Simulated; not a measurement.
InP in the zinc blende type, held in plane at the (111) lattices named and relaxed along the normal. Left out are strains over 5 % and unequal in-plane strains.

Values marked by level come from PBE (plane waves to 420 eV, PAW); r2SCAN (plane waves to 500 eV, PAW); PBE with spin-orbit coupling (plane waves to 420 eV, PAW); HSE06 (plane waves to 420 eV, PAW); HSE06 with spin-orbit coupling (plane waves to 420 eV, PAW). Geometries and values that name no level are of the first. Values not marked SOC have no spin–orbit coupling. HSE06 ran on meshes of its own (6×6×2); its edges and gaps are taken over the mesh and over extra points off it, mostly where PBE has its edges.

| in-plane lattice of | in-plane strain (%) | strain along the normal (%) |
|---|---|---|
| AlAs | -3.880 | 2.27 |
| GaAs | -3.590 | 2.09 |
| Ge | -3.310 | 1.92 |
| InAs | 3.810 | -1.99 |
| GaSb | 4.280 | withheld |
| AlSb | 4.450 | -2.29 |

Problem. Fit y = a + b x to the rows shown by least squares, with x the second column and y the third, and predict the withheld row.

Solution. The fit gives a = 0.124 and b = -0.548, with a root-mean-square miss of 0.020 on the rows shown. At x = 4.280 it predicts -2.22; the run gives -2.21, a miss of -0.01.
